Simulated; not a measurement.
DFT, PBE, plane waves, the program's default PAW files: fcc Cu, atoms displaced, 4 atoms. Basis and mesh were picked for this test and aren't claimed converged.

```yaml
cell: 3.62, 3.62, 3.62 Å; 90, 90, 90°
distance_to_the_nearest_atom: 2.51 to 2.53 Å
task: single point
k mesh: 10×10×10
hamiltonian.xc: pbe
kind_of_files: paw
scf.occupations.method: fermi_dirac
scf.occupations.width: 0.1 eV
scf.mixing.algorithm: broyden
scf.mixing.beta: 1
output.forces: true
memory maximum (--max-ram): 200GiB
accuracy: medium (default)
basis.precision: auto (default)
basis.xc_grid: 2 (default)
scf.eigensolver.kind: auto (default)
scf.mixing.preconditioner: auto (default)
scf.convergence.dr2_threshold: 1e-07 (default)
scf.lower_state_search: light (default)
k-points after symmetry: 504
bands_at_the_start: 43
electrons: 76
plane waves at Γ: 925
cutoff (eV): 420
FFT grid: 25×25×25
symmetry_operations: 1
```

Hardware: Arm Neoverse V2, 96 cores on 1 socket, no SMT, 1 L3 cache group.

Run on 64 threads, it takes 2.4 s from launch to exit:

```bash
OMP_NUM_THREADS=64 DFT_TIMINGS=1 dft run --backend cpu --threads 64 --max-ram 200GiB --events-out run.ndjson --runs-dir run.runs --progress --plain run.yaml
```

From its output:

```
precision: basis.precision auto
Crystal: 4 atoms, lattice volume = 47.242 Å³
Basis set: ecut = 420 eV, 925 PW (Γ), exchange–correlation on 50×50×50 points (8 copies of the dense FFT grid, shifted against one another)
Bands: 43, of which v1, the nominal top of the filled ones, is band 38 counted from 1 (37 counted from 0)
Symmetry: 1 space group operations
k-points: 504 of 1000 (time reversal used)
Initial density: superposition of atomic densities (neutral atoms: chi_scale 0, normalization atom), corrected by the library's trained network
Initial wavefunctions: pseudopotential atomic-orbital guess
Eigensolver: davidson (64 slots)
Real-arithmetic eigensolve: used at k-points that are their own negatives
Memory: 3.61 GiB modelled of 181.82 GiB budget (scf loop, 2 %)
Memory: 2.40 GiB modelled of 181.82 GiB budget (cold-start seed, 1 %)
Memory: 2.66 GiB modelled of 181.82 GiB budget (energy derivatives, 1 %)
all-band conjugate gradients solve this SCF's bands
preconditioner: auto → Kerker
...
── phase timings ───────────────────────
phase                  total
diag                  1.603s
density               0.326s
complement_search     0.050s
forces                0.029s
potential             0.024s
fermi                 0.015s
mixing                0.010s
energy                0.004s
energy_assemble       0.001s
xc_out                0.001s
paw_out               0.001s
hubbard               0.000s
efg                   0.000s
work_function         0.000s
charged_cell          0.000s
Σ                     2.064s
```

Wall times, medians of two to five repeats, each run alone on the node (launch to exit). Unless noted, each process is bound to its own block of adjacent cores. Build: release build for Arm (Neoverse V2), one process with threads. Other compilers and libraries give other times. Scratch files lie in a memory file system.

**Question.** Read the timing block: which change would cut the largest part, on the same cores and with the result kept within 1.0 meV/atom in energy, 10 meV/Å in forces (largest component)?

**Answer.** The largest part is band solves (diag), 67 % of the time from launch to exit. The iterations made 422504 applications of H to a band, on 504 k-points in 64 slots. One change that relieves it (others may too): going from scf.mixing.algorithm = broyden, scf.mixing.beta = 1, scf.mixing.ndim = not set to scf.mixing.algorithm = auto (default), scf.mixing.beta = not set, scf.mixing.ndim = 4, one of the fastest of the measured ones that keep the result: 2.4 s to 1.8 s (1.3× as fast). The largest move is in band solves (diag): 1.6 s to 1.1 s. The band solves carry the change: the iterations make 422504 against 284979 applications of H to a band, at 0.0038 against 0.0039 ms of diag time each. What the program resolved moves too: family of the mixer from Broyden to MSR1. SCF iterations go from 10 to 6; applications of H to a band go from 426615 to 289089. These two results differ by: energy under 0.001 meV/atom, forces (largest component) 0.0043 meV/Å. Others tried: scf.mixing.ndim = 16, scf.mixing.algorithm = auto (default), scf.mixing.beta = not set (1.8 s); scf.mixing.ndim = not set, scf.mixing.algorithm = auto (default), scf.mixing.beta = not set (1.8 s); scf.mixing.ndim = not set, scf.mixing.algorithm = broyden, scf.mixing.preconditioner = kerker, scf.mixing.q_tf = 1.5 1/Å, scf.mixing.beta = not set (1.8 s); scf.mixing.ndim = not set, scf.mixing.algorithm = broyden, scf.mixing.preconditioner = none, scf.mixing.beta = not set (1.9 s); scf.mixing.ndim = not set, scf.mixing.algorithm = broyden, scf.mixing.preconditioner = kerker, scf.mixing.q_tf = 0.5 1/Å, scf.mixing.beta = not set (1.9 s); scf.mixing.ndim = not set, scf.mixing.algorithm = auto (default), scf.mixing.preconditioner = kerker, scf.mixing.beta = not set (1.9 s); scf.mixing.ndim = not set, scf.mixing.algorithm = auto (default), scf.mixing.preconditioner = local_kerker, scf.mixing.beta = not set (1.9 s); scf.mixing.ndim = not set, scf.mixing.algorithm = broyden, scf.mixing.beta = 0.7 (1.9 s); scf.mixing.ndim = not set, scf.mixing.algorithm = auto (default), scf.mixing.preconditioner = kerker_dos, scf.mixing.beta = not set (1.9 s); scf.mixing.ndim = not set, scf.mixing.algorithm = msr1, scf.mixing.beta = not set (1.9 s); scf.mixing.ndim = not set, scf.mixing.algorithm = auto (default), scf.mixing.preconditioner = ldos, scf.mixing.beta = not set (1.9 s); scf.mixing.ndim = not set, scf.mixing.algorithm = auto (default), scf.mixing.preconditioner = none, scf.mixing.beta = not set (2.0 s); scf.mixing.ndim = 4, scf.mixing.algorithm = anderson, scf.mixing.beta = not set (2.0 s); scf.mixing.ndim = not set, scf.mixing.algorithm = broyden, scf.mixing.beta = 0.3 (2.0 s); scf.mixing.ndim = not set, scf.mixing.algorithm = broyden, scf.mixing.preconditioner = kerker, scf.mixing.beta = not set (2.2 s); scf.mixing.ndim = 16, scf.mixing.algorithm = anderson, scf.mixing.beta = not set (2.2 s); scf.mixing.ndim = not set, scf.mixing.algorithm = broyden, scf.mixing.beta = not set (2.2 s); scf.mixing.ndim = not set, scf.mixing.algorithm = anderson, scf.mixing.beta = not set (2.2 s); scf.mixing.ndim = not set, scf.mixing.algorithm = broyden, scf.mixing.beta = 0.1 (2.7 s); scf.mixing.ndim = 1, scf.mixing.algorithm = anderson, scf.mixing.beta = not set (21 s).

Keys are those of the program.
